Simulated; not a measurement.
Surface energy of the (111) surface of fcc Al in its 1x1 cell, outermost plane spacing 2.33 Å in the ideal cut, worked from total energies, which count from the potentials' own zero.

Method: PBE (plane waves to 420 eV, PAW).

Slab: 2 atoms, 2.3 Å thick at the start (thin: gaps and levels are the slab's own); k 15x15x1, smearing 0.1 eV, dipole-corrected; all atoms relaxed; start symmetry kept, larger cells not searched; no spin, no spin-orbit, no U.

```tsv
quantity	value
slab, Al2	-1074.2815 eV
bulk cell, Al, on the slab's in-plane mesh	-537.5024 eV
area of one face	7.074 Å²
```

### Question
What surface energy follows, as the mean over the slab's two faces?

### Answer
the slab holds N = 2 bulk cells, so E(slab) − N·E(bulk) = 0.723 eV. Divided by 2A = 14.15 Å² this is 51.1 meV/Å², and with 1 eV/Å² = 16.02 J/m², γ = 0.82 J/m².
